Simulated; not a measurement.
## GaCuSe2, point defects

The parent structure is a 16-atom supercell of GaCuSe$_{2}$ in the chalcopyrite structure (space group I-42d, No. 122; a = 5.6719 Å, c = 11.2625 Å) at its relaxed geometry.

One neutral defect a cell, atoms relaxed at fixed cell.

Level of theory: PBE/PAW, no spin-orbit coupling.

| change | largest displacement of a host atom from its site in the perfect cell | pressure |
|---|---|---|
| perfect supercell | – | 0.0 GPa |
| Se on a Cu site (antisite) | 1.10 Å | 2.4 GPa |
| Se interstitial (started 2.43 Å from the nearest host atom) | 0.88 Å | 4.6 GPa |
| Cu vacancy | 0.11 Å | -1.5 GPa |
| Se on a Ga site (antisite), symmetric start | 0.33 Å | 2.0 GPa |
| Ga interstitial (started 2.43 Å from the nearest host atom) | 0.94 Å | 4.6 GPa |

In so small a cell the defect repeats every few ångströms: this is an ordered compound, not a dilute defect. A case with no gap was solved on a k-mesh chosen for an insulator, which is coarse for it. Defects with a symmetric start kept the site's symmetry and may sit on a saddle; the others started slightly shaken. The final runs are not spin-polarised.
